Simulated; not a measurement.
The parent structure is AlP in the zinc blende structure (space group F-43m, No. 216; a = 5.4705 Å).

It is then changed as follows: full substitution Al → B, then cell and atoms are relaxed.

Levels (PAW): PBEsol (420 eV, spin-orbit coupling left out); r2SCAN (500 eV, without spin-orbit coupling); HSE06 (420 eV, without spin-orbit coupling).

One geometry, relaxed with PBEsol, under each level:

Notes on the quantities. hole mass: degenerate bands, along [100].

```json
[
 {"level": "PBEsol", "band gap": "1.11 eV", "lowest conduction level above the VBM at special points": "X 1.21 eV; U 2.02 eV; K 2.02 eV; Γ 3.38 eV", "electron mass": "1.3 mₑ along k, 0.22 mₑ across (off the special points)", "hole mass": "0.25, 0.25, 0.34 mₑ (at Γ)", "pressure": "0.00 GPa"},
 {"level": "r2SCAN", "band gap": "1.39 eV", "lowest conduction level above the VBM at special points": "X 1.48 eV; U 2.36 eV; K 2.36 eV; Γ 3.62 eV", "electron mass": "1.3 mₑ along k, 0.22 mₑ across (off the special points)", "hole mass": "0.24, 0.24, 0.32 mₑ (at Γ)", "pressure": "1.88 GPa"},
 {"level": "HSE06", "band gap": "1.94 eV", "lowest conduction level above the VBM at special points": "X 2.04 eV; U 2.92 eV; K 2.92 eV; Γ 4.36 eV", "electron mass": "–", "hole mass": "–", "pressure": "–"}
]
```

Single points use the geometry relaxed with PBEsol. Their cutoffs differ, which shifts pressures a little. The hybrid gap comes from the SCF mesh plus the semilocal run's edge points and a few special points and is an upper bound. Masses are band curvatures over ±0.01 Å⁻¹ around the edge. Along k means along the line from Γ to the band edge. No phonon test of stability was made.
